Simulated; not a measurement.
Abridged output:

```
Pseudopotential: Ti, paw, valence charge 12
Pseudopotential: Co, paw, valence charge 17
Crystal: 6 atoms, lattice volume = 70.356 Å³
Basis set: ecut = 420 eV, 1363 PW (Γ), exchange–correlation on 64×64×64 points (8 copies of the dense FFT grid, shifted against one another)
Bands: 56, of which v1, the nominal top of the filled ones, is band 46 counted from 1 (45 counted from 0)
Symmetry: 48 space group operations
k-points: 72 of 1728
Functional: x = pbesol(κ = 0.804, μ = 0.12345679012345678), c = pbesol(β = 0.046)
SCF iter   1: F=—  HF=-25321.933101 eV  |F-HF|=—  |Δ(HF+E_count)|=         —  Δρ=2.68e-2  dr2=3.15e-1  ethr=1.77e-3  ⟨swp⟩=3.9  Hψ=11567  notcnv=0
SCF iter   2: F=—  HF=-25321.901106 eV  |F-HF|=—  |Δ(HF+E_count)|=   3.20e-2  Δρ=4.98e-3  dr2=1.25e-2  ethr=3.42e-4  ⟨swp⟩=2.9  Hψ=6825  notcnv=0  defer=24
SCF 1 converged in 10 iterations: F = -25321.899513 eV  dr2 = 4.39e-12
SCF converged after 10 iterations
Free energy (F): -25321.899513 eV
Internal energy: -25321.830284 eV  (E = F + TS)
E sigma→0 (E₀):  -25321.864898 eV
Entropy (-TS):   -0.069229 eV (-11.538 meV/atom)
Fermi energy:    18.287278 eV
--- Forces (eV/Å), atoms counted from 1 ---
  atom   1  Ti    -0.00000000     0.00000000     0.00000000
  atom   2  Ti     0.00000000     0.00000000     0.00000000
  atom   3  Co     0.00000000    -0.00000000    -0.00000000
  atom   4  Co     0.00000000    -0.00000000     0.00000000
  atom   5  Co     0.00000000     0.00000000    -0.00000000
  atom   6  Co     0.00000000    -0.00000000    -0.00000000
--- Stress (GPa, compression-positive) ---
        0.004416       0.000000       0.000000
       -0.000000       0.004416      -0.000000
        0.000000      -0.000000       0.004416
  P = ⅓ Tr σ = 0.0044 GPa (0.044 kbar)
```

Problem. What was computed, and what are the main results?

Solution. TiCo2, 6 atoms in the cell, with PBEsol, no spin-orbit coupling. The last SCF converged to F = -25321.899513 eV, or -4220.3166 eV per atom, at a pressure of 0.00 GPa. The total energy compares only with runs of the same code, potentials and settings.

No phonon test of stability was made. Seeded moments were not kept for the base. All final runs are without spin polarisation. The cell is TiCo2 in the cubic Laves (MgCu2 type) structure (space group Fd-3m, No. 227; non-magnetic).
